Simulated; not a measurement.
System: Sr vacancy in tetragonal SrTiO3 (charge state -2). All values below come from HSE06, atoms relaxed with HSE06 at the PBE lattice, PAW (plane waves to 420 eV).

80-site cell at the relaxed PBE lattice, a 2×2×2 k-point mesh shifted by half a step, smearing 0.01 eV, spin-restricted, no finite-size correction. Energies are static. The charge state is imposed; whether it is stable for some Fermi level was not computed. Forms of the defect that were not tried may lie lower.

The step: one Sr atom jumps into the vacancy from a nearby Sr site. Atoms about the jump, Cartesian Å from the middle of the jump, before and after:

```
atom     x0     y0     z0     x1     y1     z1
----  -----  -----  -----  -----  -----  -----
Sr1   -1.37   1.36   0.00   1.37  -1.36   0.00
O2    -0.01  -0.08  -2.02   0.08  -0.16  -1.98
O3    -0.06  -0.02   2.18   0.00  -0.08   2.17
O4     1.31   1.40   0.11   1.41   1.33   0.11
O5    -1.40  -1.45   0.11  -1.31  -1.54   0.11
Ti6    1.39   1.38  -1.98   1.34   1.42  -1.98
Ti7    1.39   1.37   1.92   1.35   1.41   1.93
Ti8   -1.34  -1.37   1.93  -1.38  -1.32   1.94
Ti9   -1.33  -1.36  -1.98  -1.39  -1.31  -1.97
O10    2.88   0.01  -1.90   2.84  -0.07  -1.80
O11   -0.04   2.65  -1.93   0.01   2.70  -2.02
O12    2.80  -0.07   2.09   2.75  -0.15   2.00
O13    0.04   2.73   2.15   0.07   2.76   2.18
O14   -2.74  -0.06  -1.83  -2.78  -0.09  -1.89
O15   -0.07  -2.94  -1.98  -0.03  -2.92  -1.94
O16    0.01  -2.86   2.17   0.05  -2.84   2.13
O17   -2.81  -0.14   2.04  -2.84  -0.15   2.07
```

Problem. Predict the transition state.

Solution. 
| atom | x | y | z |
|---|---|---|---|
| Sr1 | 0.09 | 0.10 | 0.00 |
| O2 | -0.16 | -0.24 | -2.25 |
| O3 | -0.23 | -0.18 | 2.28 |
| O4 | 1.74 | 1.74 | 0.19 |
| O5 | -1.53 | -1.59 | 0.14 |
| Ti6 | 1.59 | 1.54 | -2.11 |
| Ti7 | 1.63 | 1.61 | 2.08 |
| Ti8 | -1.54 | -1.46 | 2.04 |
| Ti9 | -1.52 | -1.49 | -2.10 |
| O10 | 2.72 | -0.01 | -1.76 |
| O11 | 0.10 | 2.61 | -1.94 |
| O12 | 2.71 | -0.06 | 1.99 |
| O13 | 0.16 | 2.74 | 2.20 |
| O14 | -2.90 | -0.19 | -1.93 |
| O15 | -0.13 | -2.98 | -1.98 |
| O16 | -0.03 | -2.92 | 2.15 |
| O17 | -2.98 | -0.25 | 2.09 |
It lies 3.23 eV above the start and 3.23 eV above the end. The saddle point's order was not checked.
